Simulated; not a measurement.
Start of a relaxation of (HgS)6/(HgSe)12 zinc blende (111) superlattice on HgS (HgS held in this type, which need not be the stable form):

```
CELL_PARAMETERS angstrom
      4.23682     0.00000     0.00000
     -2.11841     3.66919     0.00000
      0.00000     0.00000    65.43456
ATOMIC_POSITIONS crystal
  Hg 0.00000 0.00000 0.00000
  S  0.00000 0.00000 0.03965
  Hg 0.33333 0.66667 0.05286
  S  0.33333 0.66667 0.09251
  Hg 0.66667 0.33333 0.10573
  S  0.66667 0.33333 0.14538
  Hg 0.00000 0.00000 0.15859
  S  0.00000 0.00000 0.19824
  Hg 0.33333 0.66667 0.21146
  S  0.33333 0.66667 0.25110
  Hg 0.66667 0.33333 0.26432
  S  0.66667 0.33333 0.30397
  Hg 0.00000 0.00000 0.31718
  Se 0.00000 0.00000 0.35986
  Hg 0.33333 0.66667 0.37409
  Se 0.33333 0.66667 0.41676
  Hg 0.66667 0.33333 0.43099
  Se 0.66667 0.33333 0.47366
  Hg 0.00000 0.00000 0.48789
  Se 0.00000 0.00000 0.53056
  Hg 0.33333 0.66667 0.54479
  Se 0.33333 0.66667 0.58747
  Hg 0.66667 0.33333 0.60169
  Se 0.66667 0.33333 0.64437
  Hg 0.00000 0.00000 0.65859
  Se 0.00000 0.00000 0.70127
  Hg 0.33333 0.66667 0.71549
  Se 0.33333 0.66667 0.75817
  Hg 0.66667 0.33333 0.77239
  Se 0.66667 0.33333 0.81507
  Hg 0.00000 0.00000 0.82930
  Se 0.00000 0.00000 0.87197
  Hg 0.33333 0.66667 0.88620
  Se 0.33333 0.66667 0.92887
  Hg 0.66667 0.33333 0.94310
  Se 0.66667 0.33333 0.98577
```

Calculation: PBE (plane waves to 420 eV, PAW). Scalar-relativistic, without spin–orbit coupling. Its k-point mesh 9×9×1, Fermi–Dirac width 0.01 eV.

Held fixed: cell quantities a, b, angles; free forces relaxed under 0.02 eV/Å.

**Question.** What does it relax into, and how much energy is released?

**Answer.** The energy falls by 0.357 eV, and the end has space group P3m1, which the start had and the run cannot lower.

```
CELL_PARAMETERS angstrom
      4.23682     0.00000     0.00000
     -2.11841     3.66919     0.00000
      0.00000     0.00000    65.74257
ATOMIC_POSITIONS crystal
  Hg 0.00000 0.00000 0.00149
  S  0.00000 0.00000 0.04041
  Hg 0.33333 0.66667 0.05395
  S  0.33333 0.66667 0.09314
  Hg 0.66667 0.33333 0.10656
  S  0.66667 0.33333 0.14581
  Hg 0.00000 0.00000 0.15916
  S  0.00000 0.00000 0.19846
  Hg 0.33333 0.66667 0.21177
  S  0.33333 0.66667 0.25111
  Hg 0.66667 0.33333 0.26439
  S  0.66667 0.33333 0.30378
  Hg 0.00000 0.00000 0.31702
  Se 0.00000 0.00000 0.35808
  Hg 0.33333 0.66667 0.37430
  Se 0.33333 0.66667 0.41502
  Hg 0.66667 0.33333 0.43136
  Se 0.66667 0.33333 0.47200
  Hg 0.00000 0.00000 0.48841
  Se 0.00000 0.00000 0.52901
  Hg 0.33333 0.66667 0.54545
  Se 0.33333 0.66667 0.58601
  Hg 0.66667 0.33333 0.60247
  Se 0.66667 0.33333 0.64302
  Hg 0.00000 0.00000 0.65948
  Se 0.00000 0.00000 0.70003
  Hg 0.33333 0.66667 0.71649
  Se 0.33333 0.66667 0.75704
  Hg 0.66667 0.33333 0.77349
  Se 0.66667 0.33333 0.81404
  Hg 0.00000 0.00000 0.83049
  Se 0.00000 0.00000 0.87105
  Hg 0.33333 0.66667 0.88748
  Se 0.33333 0.66667 0.92806
  Hg 0.66667 0.33333 0.94446
  Se 0.66667 0.33333 0.98502
```
